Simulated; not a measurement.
The reference is Zr in the hcp (Mg type) structure (space group P6_3/mmc, No. 194; relaxed with 0.1 eV smearing).

```yaml
crystal:
  lattice:
    - [3.24432, 0.00000, 0.00000]
    - [-1.62216, 2.80966, 0.00000]
    - [0.00000, 0.00000, 5.15800]
  atoms:
    - { symbol: Zr, position: [0.66667, 0.33333, 0.75000] }
    - { symbol: Zr, position: [0.33333, 0.66667, 0.25000] }
```

Cartesian axes are those of the cell as printed.

Level of theory: plane-wave PAW DFT at the r2SCAN level (unnamed code 500 eV), no spin-orbit coupling.

Modification: uniaxial strain ε_zz = −2.00 %, all other strain components held at zero, atoms relaxed at fixed cell.

Predict the stress tensor and what it implies for the stiffness.

Stress of the strained cell less that of the base (GPa, compression positive):
```
    1.3     0.0     0.0
    0.0     1.3     0.0
    0.0     0.0     3.6
```

Then −Δσ_ii/ε with ε = -0.0200 gives secant stiffness values (nonlinear terms included at this strain): C33 ≈ 178 GPa, C13 ≈ 66 GPa and C23 ≈ 66 GPa.

As a check, the harmonic strain energy −½ V₀ Δσ:ε is 5.2 meV/atom; the computed energy rise is 5.2 meV/atom.

No phonon test of stability was made. All final runs are without spin polarisation.
